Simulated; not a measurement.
Worked example: self-consistent single point of Mn2SeS (P1, 4 atoms in the cell) in the unnamed code.

Method: PBEsol, PAW files made with PBE (plane waves; the unnamed code).

The change in words: atoms moved at random. Reference geometry:
```yaml
crystal:
  lattice:
    - [1.72148, 0.99390, 5.50942]
    - [-1.72148, 0.99390, 5.50942]
    - [0.00000, -1.98779, 5.50942]
  atoms:
    - { symbol: Mn, position: [0.22189, 0.22189, 0.22189], spin: 4.0 }
    - { symbol: Mn, position: [0.77811, 0.77811, 0.77811], spin: 4.0 }
    - { symbol: Se, position: [0.00000, 0.00000, 0.00000] }
    - { symbol: S, position: [0.50000, 0.50000, 0.50000] }
```
(The spins are starting values, not results.)

Reference input (self-consistent single point, DFT, PBEsol, plane waves, PAW files made with PBE): kpoints.mp_grid.grid = 6 6 6; hamiltonian.xc = pbesol; hamiltonian.pseudopotentials = {kind: paw} (the program's default PAW files); magnetization.spin_polarized = true; scf.occupations.method = fermi_dirac; scf.occupations.width = 0.0073 Ry. This run's input differs from it in these lines:

Unnamed-code input:
```diff
@@ -6,6 +6,6 @@
   atoms:
-    - { symbol: Mn, position: [0.22189000, 0.22189000, 0.22189000], spin: 4.0 }
-    - { symbol: Mn, position: [0.77811000, 0.77811000, 0.77811000], spin: 4.0 }
-    - { symbol: Se, position: [0.00000000, 0.00000000, 0.00000000] }
-    - { symbol: S, position: [0.50000000, 0.50000000, 0.50000000] }
+    - { symbol: Mn, position: [0.24615700, 0.20726500, 0.21530800], spin: 4.0 }
+    - { symbol: Mn, position: [0.75231200, 0.79813700, 0.77042200], spin: 4.0 }
+    - { symbol: Se, position: [0.02508900, -0.00934000, -0.00882100] }
+    - { symbol: S, position: [0.47644200, 0.50393800, 0.52309000] }
 kpoints:
```

Output, abridged:

```
SCF iter   1: F=—  HF=-14046.141470 eV  |F-HF|=—  |Δ(HF+E_count)|=         —  Δρ=1.18e-1 (↑4.18e-2 ↓1.18e-1)  dr2=2.28e1  dr2_m=1.59e0  M=5.639 μB ∫|m|=6.025 μB  β_m=0.30  ethr=3.10e-3  ⟨swp⟩=7.0  Hψ=34715  notcnv=0
Mixer restart at iter 1: flushing history
all-band conjugate gradients solve this SCF's bands
preconditioner: auto → Kerker (q_TF=auto, 2.690 Å⁻¹)
spin=Collinear: Kerker preconditioning applied to the charge; magnetization (m = ρ↑ − ρ↓) channel mixes plain (no charge-response kernel on spin).
   [... lines left out ...]
SCF iter  18: F=—  HF=-14047.402096 eV  |F-HF|=—  |Δ(HF+E_count)|=   1.10e-8  Δρ=7.97e-6 (↑5.09e-6 ↓7.97e-6)  dr2=1.24e-7  dr2_m=1.35e-9  M=4.306 μB ∫|m|=4.564 μB  β_m=0.81  ethr=6.70e-11  ⟨swp⟩=2.1  Hψ=10038  notcnv=0  defer=257
SCF iter  19: F=-14047.402096 eV  HF=-14047.402096 eV  |F-HF|=2.76e-8  |Δ(HF+E_count)|=   5.11e-9  Δρ=3.83e-6 (↑2.30e-6 ↓3.83e-6)  dr2=2.92e-8  dr2_m=3.56e-10  M=4.306 μB ∫|m|=4.564 μB  ethr=6.70e-11  ⟨swp⟩=8.3  Hψ=31788  notcnv=0
SCF 1 converged in 19 iterations: F = -14047.402096 eV  dr2 = 2.92e-8
Magnetization: 4.3058 μB (28.1529 up, 23.8471 down)
Absolute magnetization: 4.5640 μB (∫|ρ↑−ρ↓|, with the PAW one-centre terms)
Spin contamination: 0.0996 ħ² per cell (⟨S²⟩ above its minimum at these occupations)
Per-site moments (μB) at R_I (Å): [(1.6569678352758042, 0.8702691898258327), (2.235608182302859, 0.8954569177329436), (-0.036215859985096834, 1.0468063538586234), (-0.04523411123350239, 0.8702691898258327)]
Free energy (F): -14047.402096 eV
Internal energy: -14047.260994 eV  (E = F + TS)
E sigma→0 (E₀):  -14047.331545 eV
Entropy (-TS):   -0.141102 eV (-35.275 meV/atom)
Fermi energy:    14.773607 eV
--- Forces (eV/Å), atoms counted from 1 ---
  atom   1  Mn    -0.49902858    -0.54449602     0.58214500
   [... lines left out ...]
  atom   4  S      0.33018300     0.93397268     0.31911875
--- Stress (GPa, compression-positive) ---
        3.529537      -2.180516      -0.000012
       -2.180516       4.467698      -0.116871
       -0.000011      -0.116873       0.802968
  P = ⅓ Tr σ = 2.9334 GPa (29.334 kbar)
  The stress holds the Pulay correction. Without it, at fixed plane waves, as pw.x and ABINIT print it: P = 2.7529 GPa
```

The run converged in 19 iterations. Against the reference run the free energy rises by 10.8 meV/atom, the pressure goes from -0.13 to 2.93 GPa, the largest force goes from 0.337 to 1.041 eV/Å and the size of the net moment goes from 0.89 to 1.08 μB/atom.

The starting cell comes from a database of computed structures (which also holds hypothetical and non-ambient phases and stackings), without a prior relaxation at this level. For this run, on top of that: atoms moved at random. Both runs started ferromagnetic and ended as ferromagnetic metals with low Mn moments (here 1.7 and 2.2 μB). MnS and MnSe are high-spin antiferromagnets, and here the starting moments of 4 μB on each Mn fell during the run and no antiferromagnetic order was tried, so this need not be the ground state. Forces in this geometry exceed 1 eV/Å. The unnamed code's pressure includes its estimate of the finite-basis (Pulay) stress.

Cost on one core of a shared machine: roughly 30 s.
